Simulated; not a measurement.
**H2O on monolayer 1H WS2, one in a 3x3 cell, started at the site 'hollow S-S-S'**

Host crystal: monolayer 1H WS2, with a band gap (PBE, scalar-relativistic without spin-orbit coupling).

These are r2SCAN, at the PBE geometry (plane waves to 500 eV, PAW) values and carry that method's errors.

Model: 30-atom slab, 2x2x1 mesh, Fermi-Dirac 0.01 eV, dipole correction, single point; no symmetry held, on the structure that PBE left; no spin, no spin-orbit, no U, no dispersion correction. At the end no host atom lies within bonding distance. In PBE it is, or lies within 0.03 eV of, the lowest of the starts that converged; the order may differ at this level.

The adsorption energy against H2O(g) at the same level is -0.064 eV, the change of the step from the bottom to the top vacuum level, against the clean slab is 0.23 eV and the height of the binding atom over the mean of the host atoms within 0.3 Å of the top one is 3.250 Å. The nearest host atoms of the binding atom is S at 3.72 Å, S at 3.72 Å, S at 3.77 Å and the cost is roughly 4 core-minutes.

A negative adsorption energy means that the adsorbate is more stable on the surface than in its reference.
